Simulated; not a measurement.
# Response to strain in hypothetical diamond Ni

The reference is Ni in the diamond structure (space group Fd-3m, No. 227; ferromagnetic; a hypothetical phase, not in the database extracts checked; relaxed with 0.1 eV smearing).

```
CELL_PARAMETERS angstrom
      0.00000     2.55258     2.55258
      2.55258     0.00000     2.55258
      2.55258     2.55258     0.00000
ATOMIC_POSITIONS crystal
  Ni 0.75000 0.75000 0.75000
  Ni 0.50000 0.50000 0.50000
```

Cartesian axes are those of the cell as printed.

Strains are applied to the cell and any free atomic positions relax; under biaxial strain the out-of-plane vector relaxes too.

Level of theory: PBE (PAW, no spin-orbit coupling).

Notes on the quantities. pressure: mean of the normal stresses, compression positive; energy relative to the base: free energy F.

```json
[
 {"change": "base", "pressure": "0.0 GPa", "energy relative to the base": "0 meV/atom", "magnetic state": "ferromagnetic", "shortest interatomic distance": "4.177 bohr"},
 {"change": "biaxial strain −1.50 %, plane normal [111], relaxed out of plane", "pressure": "-2.1 GPa", "energy relative to the base": "-5.6 meV/atom", "magnetic state": "ferromagnetic", "shortest interatomic distance": "4.191 bohr"},
 {"change": "biaxial strain +2.30 %, plane normal [111], relaxed out of plane", "pressure": "24.0 GPa", "energy relative to the base": "-0.943 eV/atom", "magnetic state": "weakly magnetic (sensitive to the mesh)", "shortest interatomic distance": "4.339 bohr"},
 {"change": "biaxial strain +3.78 %, plane normal [111], relaxed out of plane", "pressure": "19.1 GPa", "energy relative to the base": "-1.002 eV/atom", "magnetic state": "ferromagnetic", "shortest interatomic distance": "4.384 bohr"},
 {"change": "isotropic strain −2.93 %", "pressure": "9.9 GPa", "energy relative to the base": "+40 meV/atom", "magnetic state": "ferromagnetic", "shortest interatomic distance": "4.055 bohr"},
 {"change": "tensor shear ε_yz = −0.26 %", "pressure": "0.0 GPa", "energy relative to the base": "0.0 meV/atom", "magnetic state": "ferromagnetic", "shortest interatomic distance": "4.177 bohr"}
]
```

The magnetic state is the one reached from the starting moments; the real material's order can differ, and small cells can't hold many antiferromagnetic ones. Whether these cells are dynamically stable was not tested. Under biaxial strain −1.50 %, plane normal [111], relaxed out of plane, biaxial strain +2.30 %, plane normal [111], relaxed out of plane and biaxial strain +3.78 %, plane normal [111], relaxed out of plane the cell ends below the base's energy or with stress of the wrong sign. At +2.30 % and +3.78 % the cell collapsed along the normal (its height fell from 2.95 Å to 1.70 and 1.68 Å) into another, much denser structure, so these two rows are not the elastic response of the diamond phase. At −1.50 % the cell relaxed into a distortion slightly lower in energy, so the base is at best a shallow minimum at this level.
